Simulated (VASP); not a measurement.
# Ge: energy against volume

Ge (diamond, Fd-3m, 22.712 Å³/atom and stress up to 0.18 GPa in the relaxed cell, cube axes along x, y and z) under an equal strain ε along all three axes. PBEsol in VASP (plane waves, PAW), 480 eV, 10×10×10 Γ-centred mesh, Methfessel-Paxton smearing 0.10 eV; ions are relaxed, or left where forces stay under 0.02 eV/Å, within the symmetry of each cell.

Here V stands for volume and E for E less E0.

| volume (Å³/atom) | E less E0 (meV/atom) | pressure (GPa) |
|---|---|---|
| 20.729 | ? | ? |
| 21.376 | 21.97 | 4.99 |
| 21.705 | 12.70 | 3.64 |
| 22.037 | 6.07 | 2.37 |
| 22.373 | 1.92 | 1.22 |
| 22.712 | 0.00 | 0.18 |
| 23.054 | 0.26 | -0.82 |
| 23.400 | 2.60 | -1.74 |
| 23.749 | 6.90 | -2.59 |
| 24.102 | 13.04 | -3.39 |

Fit E of the 9 rows that show it with the third-order Birch-Murnaghan form, a cubic in V^(-2/3). With u = V^(-2/3) - 0.1248, the rows have u = 0.0050322, 0.0037169, 0.0024228, 0.0011458, -0.0001105, -0.0013468, -0.0025667, -0.0037672, -0.0049519. Least squares gives E = 0.065 + 783.2·u + 697782·u² + 2176366·u³. Residuals (row less fit): 0.016, -0.028, -0.019, 0.038, 0.013, -0.011, -0.015, -0.001, 0.007; standard error 0.026 (degrees of freedom: 5). Its minimum lies at u = -0.0005627, so V0 = (0.1242373)^(-3/2) = 22.84. There d²E/du² = 1388000 and d³E/du³ = 1.306e7, so B0 = (4/9) × 22.84^(-7/3) × 1388000 × 0.160218 = 66.8 GPa (the last factor turns the table's units into GPa).

Estimate the missing E (V = 20.729); what did the run itself give?

u = 0.0077199, so E = 0.065 + 783.2 × 0.0077199 + 697782 × 0.0077199² + 2176366 × 0.0077199³ = 48.698 meV/atom. The calculation gives 49.00 meV/atom, 0.302 meV/atom above the prediction (0.6 % of the range of E in the table). The row lies outside the fitted rows, so this is an extrapolation. From the scatter of the fitted rows alone, a prediction at this place has a standard error of 0.126 meV/atom, so the miss is 2.4 times that.

This level leaves no gap over 0.05 eV at strain 0.00, 0.50, 1.00, 1.50, 2.00 %. Other structures, which can take over under pressure, weren't tried. The same form fitted to the pressure column gives B0' = 4.8. Rows are the converged runs of the series near zero and its far end; series whose fitted rows scatter by over a few per cent of the range, as at a crossing or softening among them, aren't shown in this form.
